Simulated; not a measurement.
## A constructed model of the (0001) surface of hcp Zr (in the relaxation the top Zr plane sank by 0.78 Å), a layer of Ni in place of the second plane (bottom of the slab: a bare face, its two planes held)

Calculation: PBE (plane waves to 420 eV, PAW).

Slab: 6 atoms, 12.3 Å thick at the start; k 13x13x1, smearing 0.1 eV, dipole-corrected; 2 atoms held, the rest relaxed; start symmetry kept, larger cells not searched; spin-polarised, started from 1 μB on Ni and none on Zr; orders that need a larger cell were not tried, no spin-orbit, no U. It is one candidate, not shown to be the stable structure of the face.

The work function of the top face is 4.01 eV and the energy released by relaxation from the constructed start is 0.67 eV per cell. The magnetic moment of the cell is 0.53 μB, hardly any of it on Ni (site moment 0.02 μB; the largest, 0.13 μB, is on the top Zr), and the cost comes out as around 11 core-minutes (rough).
